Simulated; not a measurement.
Start of a relaxation of fcc Al (1 1 0) on alpha cristobalite (1 0 0), 1 O added to 3 surface sites at each interface (film strained to the substrate, faces as cut), prepared with a machine-learned potential:

```yaml
crystal:
  lattice:
    - [7.09880, 0.00000, 0.03429]
    - [0.00000, 5.08305, -0.01079]
    - [1.91734, -1.75677, 27.93032]
  atoms:
    - { symbol: Si, position: [0.71522, 0.84144, 0.12342] }
    - { symbol: Si, position: [0.26133, 0.22036, 0.01406] }
    - { symbol: Si, position: [0.46982, 0.33910, 0.10970] }
    - { symbol: Si, position: [0.98744, 0.73442, 0.02778] }
    - { symbol: O, position: [0.87946, 0.75693, 0.08181] }
    - { symbol: O, position: [0.53758, 0.64133, 0.12002] }
    - { symbol: O, position: [0.41097, 0.30294, 0.05477] }
    - { symbol: O, position: [0.64319, 0.14001, 0.11734] }
    - { symbol: O, position: [0.17049, 0.93820, 0.03227] }
    - { symbol: O, position: [0.79649, 0.82954, 0.17573] }
    - { symbol: O, position: [0.08263, 0.43510, 0.02352] }
    - { symbol: O, position: [0.28894, 0.28350, 0.14641] }
    - { symbol: Si, position: [0.66377, 0.90588, 0.30726] }
    - { symbol: Si, position: [0.19731, 0.27315, 0.20103] }
    - { symbol: Si, position: [0.41959, 0.40181, 0.29225] }
    - { symbol: Si, position: [0.94512, 0.78000, 0.21556] }
    - { symbol: O, position: [0.84202, 0.83677, 0.26883] }
    - { symbol: O, position: [0.48978, 0.70500, 0.29882] }
    - { symbol: O, position: [0.35877, 0.34629, 0.23784] }
    - { symbol: O, position: [0.59107, 0.20560, 0.30237] }
    - { symbol: O, position: [0.12522, 0.97461, 0.20879] }
    - { symbol: O, position: [0.72866, 0.88182, 0.36116] }
    - { symbol: O, position: [0.01879, 0.47593, 0.20959] }
    - { symbol: O, position: [0.23661, 0.36283, 0.32955] }
    - { symbol: Si, position: [0.61457, 0.97904, 0.49122] }
    - { symbol: Si, position: [0.14058, 0.33759, 0.38330] }
    - { symbol: Si, position: [0.36175, 0.47389, 0.47627] }
    - { symbol: Si, position: [0.88819, 0.84439, 0.39870] }
    - { symbol: O, position: [0.80008, 0.91491, 0.45330] }
    - { symbol: O, position: [0.44580, 0.77744, 0.47279] }
    - { symbol: O, position: [0.29680, 0.39782, 0.42205] }
    - { symbol: O, position: [0.55103, 0.28369, 0.48056] }
    - { symbol: O, position: [0.06634, 0.03716, 0.38750] }
    - { symbol: O, position: [0.96274, 0.54048, 0.39338] }
    - { symbol: Al, position: [0.22127, 0.71298, 0.62768] }
    - { symbol: Al, position: [0.56103, 0.46308, 0.61683] }
    - { symbol: Al, position: [0.85336, 0.13433, 0.62553] }
    - { symbol: Al, position: [0.20020, 0.25565, 0.56743] }
    - { symbol: Al, position: [0.52044, 0.95206, 0.58065] }
    - { symbol: Al, position: [0.90530, 0.71296, 0.55621] }
    - { symbol: Al, position: [0.82714, 0.15562, 0.72797] }
    - { symbol: Al, position: [0.15891, 0.79855, 0.72538] }
    - { symbol: Al, position: [0.48972, 0.49663, 0.71978] }
    - { symbol: Al, position: [0.85236, 0.65181, 0.66978] }
    - { symbol: Al, position: [0.17269, 0.25996, 0.67596] }
    - { symbol: Al, position: [0.51483, 0.97822, 0.67719] }
    - { symbol: Al, position: [0.45564, 0.55604, 0.82291] }
    - { symbol: Al, position: [0.78893, 0.16444, 0.82904] }
    - { symbol: Al, position: [0.11909, 0.85065, 0.82358] }
    - { symbol: Al, position: [0.47283, 0.02564, 0.77501] }
    - { symbol: Al, position: [0.80417, 0.66443, 0.77078] }
    - { symbol: Al, position: [0.14293, 0.33049, 0.77817] }
    - { symbol: Al, position: [0.12925, 0.87074, 0.92007] }
    - { symbol: Al, position: [0.43400, 0.54410, 0.93094] }
    - { symbol: Al, position: [0.76520, 0.02300, 0.95813] }
    - { symbol: Al, position: [0.08933, 0.36366, 0.87999] }
    - { symbol: Al, position: [0.43000, 0.09542, 0.87236] }
    - { symbol: Al, position: [0.77828, 0.67416, 0.87169] }
    - { symbol: O, position: [0.98474, 0.05410, 0.56401] }
    - { symbol: O, position: [0.65834, 0.71954, 0.93563] }
```

These are PBE (plane waves to 420 eV, PAW) values and carry that method's errors. Scalar-relativistic, without spin–orbit coupling; the runs are not spin-polarised. Its k-point mesh 4×5×1, Fermi–Dirac width 0.05 eV.

Held fixed: cell quantities a, b, gamma; free forces relaxed under 0.04 eV/Å.

Q: What does it relax into, and how much energy is released?

A: The energy falls by 3.350 eV, and the end has space group P1.

```yaml
crystal:
  lattice:
    - [7.09875, -0.00016, 0.04416]
    - [-0.00105, 5.07987, 0.17997]
    - [1.95819, -0.70872, 27.51813]
  atoms:
    - { symbol: Si, position: [0.68614, 0.95719, 0.12144] }
    - { symbol: Si, position: [0.22848, 0.37377, 0.01340] }
    - { symbol: Si, position: [0.44110, 0.45670, 0.11035] }
    - { symbol: Si, position: [0.95608, 0.87368, 0.02461] }
    - { symbol: O, position: [0.85881, 0.91918, 0.07979] }
    - { symbol: O, position: [0.51144, 0.76115, 0.11221] }
    - { symbol: O, position: [0.37173, 0.40343, 0.05670] }
    - { symbol: O, position: [0.61625, 0.26155, 0.11969] }
    - { symbol: O, position: [0.13768, 0.07499, 0.01597] }
    - { symbol: O, position: [0.75319, 0.89996, 0.17545] }
    - { symbol: O, position: [0.04578, 0.57371, 0.02355] }
    - { symbol: O, position: [0.26637, 0.40657, 0.15043] }
    - { symbol: Si, position: [0.63480, 0.94640, 0.30552] }
    - { symbol: Si, position: [0.15661, 0.34390, 0.20287] }
    - { symbol: Si, position: [0.39449, 0.44548, 0.29556] }
    - { symbol: Si, position: [0.90961, 0.84225, 0.21412] }
    - { symbol: O, position: [0.82157, 0.88583, 0.26957] }
    - { symbol: O, position: [0.46245, 0.75137, 0.29399] }
    - { symbol: O, position: [0.29291, 0.39140, 0.24616] }
    - { symbol: O, position: [0.57588, 0.25109, 0.29694] }
    - { symbol: O, position: [0.09034, 0.03714, 0.20361] }
    - { symbol: O, position: [0.68100, 0.90486, 0.36196] }
    - { symbol: O, position: [0.97368, 0.53614, 0.20920] }
    - { symbol: O, position: [0.25448, 0.39339, 0.34369] }
    - { symbol: Si, position: [0.57983, 0.93678, 0.48378] }
    - { symbol: Si, position: [0.09646, 0.33510, 0.38777] }
    - { symbol: Si, position: [0.34159, 0.41370, 0.47835] }
    - { symbol: Si, position: [0.85201, 0.83088, 0.39560] }
    - { symbol: O, position: [0.77868, 0.84938, 0.45339] }
    - { symbol: O, position: [0.41413, 0.72124, 0.47371] }
    - { symbol: O, position: [0.17771, 0.38277, 0.44034] }
    - { symbol: O, position: [0.52145, 0.22256, 0.46020] }
    - { symbol: O, position: [0.02928, 0.03050, 0.38399] }
    - { symbol: O, position: [0.91754, 0.53129, 0.38308] }
    - { symbol: Al, position: [0.25925, 0.74924, 0.62188] }
    - { symbol: Al, position: [0.59169, 0.46933, 0.61642] }
    - { symbol: Al, position: [0.89501, 0.14339, 0.62821] }
    - { symbol: Al, position: [0.20945, 0.30379, 0.56190] }
    - { symbol: Al, position: [0.56350, 0.97737, 0.57417] }
    - { symbol: Al, position: [0.93725, 0.71466, 0.56796] }
    - { symbol: Al, position: [0.88699, 0.09048, 0.73059] }
    - { symbol: Al, position: [0.22155, 0.75702, 0.72103] }
    - { symbol: Al, position: [0.55537, 0.43351, 0.72223] }
    - { symbol: Al, position: [0.90235, 0.62297, 0.67245] }
    - { symbol: Al, position: [0.24351, 0.26029, 0.66879] }
    - { symbol: Al, position: [0.56679, 0.93607, 0.67680] }
    - { symbol: Al, position: [0.51942, 0.43056, 0.82730] }
    - { symbol: Al, position: [0.85079, 0.99352, 0.84319] }
    - { symbol: Al, position: [0.19561, 0.75452, 0.81752] }
    - { symbol: Al, position: [0.54401, 0.93085, 0.78050] }
    - { symbol: Al, position: [0.86862, 0.57461, 0.77602] }
    - { symbol: Al, position: [0.21047, 0.25801, 0.77174] }
    - { symbol: Al, position: [0.12958, 0.75838, 0.91223] }
    - { symbol: Al, position: [0.43142, 0.44282, 0.93629] }
    - { symbol: Al, position: [0.76072, 0.87037, 0.95168] }
    - { symbol: Al, position: [0.16328, 0.26154, 0.87263] }
    - { symbol: Al, position: [0.48184, 0.95947, 0.88588] }
    - { symbol: Al, position: [0.81479, 0.47422, 0.88553] }
    - { symbol: O, position: [0.00615, 0.07035, 0.56682] }
    - { symbol: O, position: [0.67920, 0.52453, 0.94494] }
```
